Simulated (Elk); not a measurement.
## Several settings converged on KF (I4mm, 2 atoms in the cell)

```yaml
crystal:
  lattice:
    - [0.00000, 2.68838, 2.68838]
    - [2.68838, 0.00000, 2.68838]
    - [2.68838, 2.68838, 0.00000]
  atoms:
    - { symbol: K, position: [0.00930, 0.00930, 0.99070] }
    - { symbol: F, position: [0.50000, 0.50000, 0.50000] }
```

Base method: PBE, all-electron FP-LAPW, Elk's shipped species files, APW+lo basis with extra local orbitals in Elk.

Base settings: xctype = 20; rgkmax = 7.5; stype = 3; swidth = 0.00183747 Ha; ngridk = 3 3 3; tforce = true; gmaxvr = 18 1/bohr; lmaxapw = 10; lmaxo = 8; nxlo = 2.

**The basis cutoff**

The second cell is the first with its lattice scaled by 0.98.

The mesh stays at the base's, so the ladder's end is converged at best in this setting alone.

Only quantities that move along the ladder and can be compared are tabulated; the gap is left out on so coarse a mesh.

| rgkmax | free energy less the last step's (meV/atom) | energy of the compressed cell less the first (meV/atom) |
|---|---|---|
| 4.44 | 2311.69 | -257.77 |
| 4.74 | 1377.56 | 93.61 |
| 6.27 | 153.66 | 2.48 |
| 7.12 | 38.20 | 14.50 |
| 7.5 | 19.10 | 14.75 |
| 8.22 | 4.82 | 14.90 |
| 9.19 | 0.42 | 15.21 |
| 9.92 | 0.00 | 15.07 |

Coarsest rgkmax that holds the free energy within 1 meV/atom of the last step, with all finer ones: 9.19; the step before is off by 4.8 meV/atom.

Coarsest rgkmax that holds the energy of the compressed cell less the first within 0.5 meV/atom of the last step, with all finer ones: 7.5; the step before is off by 0.58 meV/atom.

The energy difference between the two cells stays within 1 meV/atom of the last step's from 7.12 on, the total only from 9.19 on: much of the error is common to both cells and cancels.

**The setting gmaxvr**

The mesh stays at the base's, so the ladder's end is converged at best in this setting alone.

Only quantities that move along the ladder and can be compared are tabulated; the gap is left out on so coarse a mesh.

```tsv
gmaxvr	free energy less the last step's (meV/atom)
8 1/bohr	-4.36
10 1/bohr	-3.36
12 1/bohr	-2.66
14 1/bohr	-2.04
16 1/bohr	-1.16
18 1/bohr	-0.80
20 1/bohr	-0.49
24 1/bohr	0.00
```

State of the free energy at the end of the ladder: still drifting one way, by 0.80 meV/atom over the last two steps, so the last step is no safe reference.

**The setting lmaxo**

Moved along: lmaxi.

The mesh stays at the base's, so the ladder's end is converged at best in this setting alone.

Only quantities that move along the ladder and can be compared are tabulated; the gap is left out on so coarse a mesh.

| lmaxo | free energy less the last step's (meV/atom) |
|---|---|
| 3 | -3.94 |
| 4 | -2.09 |
| 5 | -1.17 |
| 7 | -0.44 |
| 8 | 0.00 |

State of the free energy at the end of the ladder: still drifting one way, by 1.2 meV/atom over the last two steps, so the last step is no safe reference.

On the base run: the starting cell has typed, rounded lattice constants, without a prior relaxation at this level. Its lattice was rescaled by up to half a per cent. One atom was moved a little off its site on purpose. Values depend on the basis (sphere radii, cutoffs, local orbitals), which need not be converged.

Left out of this page: 3 runs of the series failed or unconverged.
